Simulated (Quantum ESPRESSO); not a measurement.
σxx against uniaxial strain in zinc-blende SiC (space group 216): C11 (Quantum ESPRESSO, LDA)

```xyz
2
Lattice="0.0000 2.1645 2.1645 2.1320 0.0000 2.1645 2.1320 2.1645 0.0000" Properties=species:S:1:pos:R:3 pbc="T T T"
Si     0.0000     0.0000     0.0000
C      3.1980     3.2467     3.2467
```

Level of theory: LDA (PZ), GBRV 1.5 ultrasoft (LDA) pseudopotentials (plane waves; Quantum ESPRESSO). Settings: ecutwfc = 52 Ry; ecutrho = 260 Ry; occupations = smearing; smearing = fermi-dirac; degauss = 0.000734986 Ry; potentials = {Si: si_lda_v1.uspp.F.UPF, C: c_lda_v1.2.uspp.F.UPF}; K_POINTS = automatic 14 14 14 0 0 0; conv_thr = 1e-10 Ry; mixing_beta = 0.3. The cell above is the first row's. The rows stretch one cube axis (x) by the strain ε and hold the other two. Stress is positive in tension. In all rows fractional positions and the k mesh are held.

```
ε (%)  σxx (GPa)
-----  ---------
-1.5       -6.06
-1.0       -4.02
-0.5       -1.99
0.0         0.03
0.5         2.04
1.0         4.03
1.5         6.02
2.0            ?
```

Fit σxx of the 7 rows that show it with a parabola. Least squares gives σxx = 0.030 + 4.0264·ε - 0.0224·ε². Residuals (row less fit): 0.000, -0.001, -0.001, 0.000, 0.002, -0.004, 0.001; standard error 0.003 (degrees of freedom: 4). The slope at ε = 0, 4.0264 GPa per cent, gives C11 ≈ 100 × 4.0264 = 403 GPa, for the static lattice.

Q: What does the fit predict for σxx at ε = 2.0, and how far is the calculated value from it?

A: σxx = 0.030 + 4.0264 × 2.0 - 0.0224 × 2.0² = 7.993 GPa. The calculation gives 7.99 GPa, which the fit meets to the printed digits. The row lies outside the fitted rows, so this is an extrapolation.

Carrying the step between the two nearest rows on in a straight line would have given 8.01, off by 0.02; series whose last step already gives the withheld value aren't shown. The reference cell has the volume at which an earlier scan in this program and functional put its minimum by a fit. This is the 3C polytype. The runs keep the symmetry of the cell, so they don't test it for distortions. The unstrained cell stands at a pressure of -0.03 GPa, and the constants belong to that pressure. By symmetry this strain leaves no force on the atoms; the largest in the rows is 0.000 eV/Å. Cutoffs and mesh are single choices, not tested for convergence of this quantity. Series with a scatter that would blur these digits, or in which a gap closes, are not shown. Strain series were run only where this level's volume lies within 10 % of a first guess from the measured size.
